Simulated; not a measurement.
Mo: alloy series

Start from Mo in the bcc (W type) structure (space group Im-3m, No. 229).

```yaml
crystal:
  lattice:
    - [-1.58037, 1.58037, 1.58037]
    - [1.58037, -1.58037, 1.58037]
    - [1.58037, 1.58037, -1.58037]
  atoms:
    - { symbol: Mo, position: [0.00000, 0.00000, 0.00000] }
```

The other end (x = 1) is Cr in the bcc (W type) structure (space group Im-3m, No. 229; non-magnetic): 11.55 Å³/atom, gap zero.

Cr replaces a fraction x of Mo; each row is one arrangement (x, atoms in the cell, starting space group or random), fully relaxed.

All numbers come from PBE, PAW, 420 eV (no spin-orbit coupling).

Notes on the quantities. mixing energy: to 0.01 eV only: unlike meshes or grids.

```json
[
 {"variant": "base", "density": "10.09 g/cm³", "mixing energy": "–", "shortest interatomic distance": "2.737 Å"},
 {"variant": "x(Cr) = 0.25, 4 atoms, R-3m", "density": "9.50 g/cm³", "mixing energy": "+0.07 eV/atom", "shortest interatomic distance": "2.679 Å"},
 {"variant": "x(Cr) = 0.333, 3 atoms, P-3m1", "density": "9.31 g/cm³", "mixing energy": "+0.08 eV/atom", "shortest interatomic distance": "2.655 Å"},
 {"variant": "x(Cr) = 0.5, 4 atoms, Fd-3m", "density": "8.91 g/cm³", "mixing energy": "+0.08 eV/atom", "shortest interatomic distance": "?"},
 {"variant": "x(Cr) = 0.75, 4 atoms, Immm", "density": "8.23 g/cm³", "mixing energy": "+0.07 eV/atom", "shortest interatomic distance": "2.523 Å"}
]
```

Task: Some entries are withheld; estimate them.

Result: 
- x(Cr) = 0.5, 4 atoms, Fd-3m, shortest interatomic distance: 2.616 Å

These are small ordered cells, not random alloys; other orderings at the same x differ. Whether these cells are dynamically stable was not tested. Seeded moments were not kept for x(Cr) = 0.25, 4 atoms, R-3m, Mo → Cr, x(Cr) = 0.333, 3 atoms, P-3m1 and x(Cr) = 0.5, 4 atoms, Fd-3m and more. All final runs are without spin polarisation. Real Cr is antiferromagnetic at low temperature and ambient pressure, an order that this cell doesn't hold.
